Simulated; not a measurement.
A periodic model of amorphous Nb20O58 on bcc Nb (110): The frame is taken from a snapshot of dynamics held at 1035 K (mean kinetic temperature of the stretch 1045 K), run with the CHGNet potential and a short-range wall. O atoms were pushed apart under 1.9 Å during the dynamics, to hinder bonds among them. The film was packed at a set density and make-up, and crystal atoms are held in the hot stages. The stretch lasted under a few ps.

```xyz
126
Lattice="9.9327 0.0000 0.0000 0.0000 9.3646 0.0000 0.0000 0.0000 21.1121" Properties=species:S:1:pos:R:3 pbc="T T T"
Nb     0.2273     0.2166     0.1935
Nb     2.2777     2.4309    20.9266
Nb     0.3575     4.7141    21.0778
Nb     1.4881     7.0861     0.2005
Nb     3.0103     8.6979    18.7692
Nb     4.9883     1.8360     0.0149
Nb     3.4315     4.9845     0.5243
Nb     5.0931     7.3354    20.7269
Nb     6.6136     8.5248    17.7362
Nb     8.2946     2.0590     0.2311
Nb     6.2092     4.3978    20.7953
Nb     8.2583     7.2731     0.3386
Nb     1.6554     0.0000     2.6412
Nb     0.0000     2.3412     2.6412
Nb     1.6554     4.6823     2.6412
Nb     0.0000     7.0235     2.6412
Nb     4.9663     0.0000     2.6412
Nb     3.3109     2.3412     2.6412
Nb     4.9663     4.6823     2.6412
Nb     3.3109     7.0235     2.6412
Nb     8.2772     0.0000     2.6412
Nb     6.6218     2.3412     2.6412
Nb     8.2772     4.6823     2.6412
Nb     6.6218     7.0235     2.6412
Nb     0.0000     0.0000     4.9823
Nb     1.6554     2.3412     4.9823
Nb     0.0000     4.6823     4.9823
Nb     1.6554     7.0235     4.9823
Nb     3.3109     0.0000     4.9823
Nb     4.9663     2.3412     4.9823
Nb     3.3109     4.6823     4.9823
Nb     4.9663     7.0235     4.9823
Nb     6.6218     0.0000     4.9823
Nb     8.2772     2.3412     4.9823
Nb     6.6218     4.6823     4.9823
Nb     8.2772     7.0235     4.9823
Nb     1.1407     0.1537     7.7074
Nb     9.5234     2.8296     7.4522
Nb     1.4449     5.2781     7.6434
Nb     9.8970     7.3164     9.4730
Nb     4.8942     0.5083     7.4551
Nb     2.7115     2.6817     7.3318
Nb     4.3883     4.7927     7.5278
Nb     3.1005     7.8864     7.6504
Nb     8.1993     0.4038     7.4090
Nb     6.5303     2.7935     7.1911
Nb     8.3796     5.3616     7.5605
Nb     6.1824     7.3704     7.8867
Nb     6.2349     5.5375    10.3146
Nb     9.8556     1.0464    10.7656
Nb     2.0420     5.7589    18.3193
Nb     6.7148     3.3408    14.4753
Nb     0.1646     1.4540    16.0216
Nb     7.1631     0.3566    13.3821
Nb     0.2766     7.8900    18.3391
Nb     4.4669     5.6422    16.4162
Nb     8.5541     6.3505    13.3312
Nb     9.5539     4.8382    11.4081
Nb     9.1146     2.4339    13.4795
Nb     9.0369     4.3090    15.4084
Nb     6.8101     5.5375    17.1266
Nb     2.2209     6.4242    13.6636
Nb     2.4885     9.0905    16.2514
Nb     5.0907     6.5046    12.6807
Nb     7.6720     2.9214    18.3455
Nb     2.8279     2.7662    15.9584
Nb     0.1222     8.4894    12.6954
Nb     5.1139     9.2848    15.2619
O      6.3423     1.5274    15.0995
O      4.6598     3.6669    15.4379
O      5.7696     8.1363    13.9634
O      2.8975     4.2438    17.1041
O      7.1352     3.7364    16.3844
O      0.1256     5.2772     9.1841
O      0.3524     8.6814    16.5632
O      6.0417     7.3171    11.3238
O      3.1112     7.1617    17.1317
O      5.9565     4.3424    18.5425
O      7.4322     2.4981    12.6681
O      5.0457     9.1807     0.0431
O      9.6077     2.8003    17.5319
O      1.3654     8.6794    19.8938
O      7.9558     4.5056    10.6051
O      8.2954     8.2949    14.0721
O      7.5370     0.9244    17.6524
O      0.8819     1.9761     8.9151
O      9.7621     6.8869    11.4899
O      7.8752     7.1745    18.1378
O      1.3600     8.0823    14.1043
O      3.5119     1.2845    19.6616
O      3.4241     1.1078    15.1778
O      3.3423     6.9514    12.0177
O      7.9555     0.0292     0.4267
O      6.3513     9.3077     8.7315
O      1.9161     6.9482     9.0092
O      8.1514     7.4184     7.1268
O      9.7412     6.3183    20.1013
O      8.3207     0.0278    11.5782
O      0.2701     1.9482    20.3609
O      5.5393     4.7098    11.9981
O      1.1739     8.9856    10.7099
O      6.3348     4.9854     7.9820
O      7.5119     5.7732    14.9450
O      0.4502     5.9326    17.1767
O      2.9158     0.3268     8.6124
O      4.0966     3.4478    20.3045
O      8.3400     4.0464    20.5837
O      2.7112     4.0803     8.8355
O      9.6228     2.9481    11.6096
O      9.2043     8.9837     9.0120
O      6.9846     6.1854    20.2933
O      3.9737     5.8312    14.5112
O      4.9455     8.2110    18.7496
O      4.6376     6.7311     8.9959
O      2.0570     4.6749    20.1957
O      0.3014     5.8181    14.3970
O      7.4754     6.7900     9.3823
O      6.6515     2.3395    20.1282
O      0.5051     1.0191    13.8975
O      1.4562     4.9564    12.6047
O      7.8632     2.2667     8.7049
O      4.6221     2.3703     8.0560
O      0.9774     3.3472    15.5287
O      2.0464     1.4175    17.4990
O      3.2098     7.0279    19.8049
O      5.5671     7.2391    16.6398
```

Computed with PBE, scalar-relativistic without spin-orbit coupling (plane waves to 420 eV, PAW). Sampling: a 2×2×1 Γ-centred mesh; Fermi-Dirac width 0.1 eV; no spin polarisation.

**Question.** What static pressure (without the ions' kinetic part) does the frame have on this sampling and cutoff?

**Answer.** -1.55 GPa

**Question.** Predict the force on each atom.

**Answer.** 
```csv
atom,Fx,Fy,Fz
Nb1,-1.01,-2.41,1.81
Nb2,0.69,0.38,-0.58
Nb3,-4.11,-1.99,2.74
Nb4,0.46,0.81,0.59
Nb5,1.30,3.10,-0.56
Nb6,-1.26,-2.18,0.85
Nb7,1.36,-0.22,-0.36
Nb8,1.03,-0.49,0.68
Nb9,-0.77,2.04,0.58
Nb10,-0.25,2.01,0.63
Nb11,1.23,0.07,-0.55
Nb12,-0.01,0.76,-0.58
Nb13,0.18,0.07,-0.28
Nb14,0.58,0.21,0.12
Nb15,-0.01,0.21,-0.22
Nb16,-0.01,-0.18,-0.40
Nb17,0.49,-0.14,-1.47
Nb18,0.52,0.29,-0.59
Nb19,0.95,-0.27,0.34
Nb20,0.16,-0.04,0.18
Nb21,-0.01,-0.13,-0.47
Nb22,-0.23,0.38,-0.05
Nb23,-0.02,0.10,-0.60
Nb24,-0.40,-0.55,0.03
Nb25,-0.04,0.48,0.20
Nb26,-1.05,-0.16,-0.50
Nb27,-0.05,0.45,0.14
Nb28,-0.34,0.27,0.87
Nb29,-0.54,-0.13,0.15
Nb30,-0.72,-0.03,-1.08
Nb31,-0.54,0.32,0.46
Nb32,-0.31,0.52,0.58
Nb33,-0.59,0.60,0.25
Nb34,-0.21,0.15,-0.50
Nb35,-0.24,0.56,-0.62
Nb36,0.07,0.28,1.53
Nb37,-1.40,1.81,-0.57
Nb38,1.18,-1.45,1.26
Nb39,1.26,0.56,-0.41
Nb40,2.32,-1.67,0.52
Nb41,1.11,-0.52,0.20
Nb42,-0.84,-0.94,2.06
Nb43,-1.16,0.29,1.70
Nb44,1.90,-3.23,-0.36
Nb45,-3.24,-0.17,0.07
Nb46,0.27,-0.35,1.22
Nb47,-0.23,1.02,0.51
Nb48,-0.41,0.87,-0.61
Nb49,0.61,0.48,-1.54
Nb50,-1.17,0.54,-2.40
Nb51,-0.22,1.21,-1.47
Nb52,-2.70,0.52,-0.52
Nb53,0.41,-0.33,1.47
Nb54,0.77,1.06,-0.18
Nb55,-1.58,-2.24,-0.81
Nb56,-3.67,-2.17,-0.79
Nb57,1.36,0.19,2.50
Nb58,2.81,-0.08,-0.61
Nb59,3.02,0.31,0.59
Nb60,2.02,0.71,0.73
Nb61,2.86,0.82,0.15
Nb62,-1.37,-3.62,-1.82
Nb63,-3.29,-0.40,-0.18
Nb64,-2.33,0.14,1.11
Nb65,0.35,-0.78,-0.55
Nb66,-1.40,0.23,0.66
Nb67,-1.05,3.21,0.75
Nb68,0.45,0.56,1.38
O69,-0.59,-0.92,-1.37
O70,-0.23,-0.54,0.17
O71,-0.34,-2.06,-2.31
O72,0.24,2.00,1.93
O73,1.34,-1.28,0.61
O74,-1.99,-0.91,0.68
O75,-0.13,1.35,0.34
O76,0.84,-0.82,0.24
O77,-0.58,-0.74,0.02
O78,1.42,-0.25,0.20
O79,-3.24,-1.23,0.97
O80,0.27,0.62,1.58
O81,-2.65,-0.14,0.10
O82,-0.40,1.00,-1.02
O83,-3.07,0.44,-1.09
O84,0.89,0.59,-1.11
O85,-0.68,0.40,0.90
O86,-0.72,-0.21,0.06
O87,-0.59,-0.10,-0.02
O88,0.24,0.26,-1.51
O89,2.10,-0.30,0.51
O90,-0.95,-1.52,0.98
O91,2.51,-0.56,-1.16
O92,0.42,-0.26,1.89
O93,1.41,-1.06,0.23
O94,-0.23,-1.50,-1.54
O95,-1.33,-0.20,0.05
O96,0.37,0.35,-1.15
O97,0.29,1.43,-0.57
O98,0.35,0.64,0.35
O99,0.55,1.14,0.05
O100,-0.01,1.26,0.41
O101,-0.73,0.13,1.42
O102,1.38,-0.28,0.56
O103,-0.19,-1.04,0.36
O104,1.33,0.61,2.67
O105,1.35,0.11,-0.72
O106,1.12,1.06,1.10
O107,0.33,-0.45,-0.71
O108,0.70,1.38,-2.29
O109,2.24,-2.79,-0.95
O110,0.31,2.35,-0.63
O111,-2.20,0.96,0.60
O112,-0.65,1.54,-1.29
O113,2.47,0.56,0.94
O114,0.54,-1.27,-0.13
O115,-0.41,-0.62,-2.86
O116,-2.21,0.30,0.87
O117,1.69,-0.65,-0.18
O118,-0.27,-0.14,-1.36
O119,-0.46,0.31,1.07
O120,1.00,0.97,-0.69
O121,1.04,-0.61,-1.81
O122,0.49,2.00,0.41
O123,1.33,-0.70,-1.09
O124,0.47,-0.01,-2.13
O125,-0.46,-2.48,1.10
O126,1.34,0.15,-1.09
```
(forces in eV/Å)
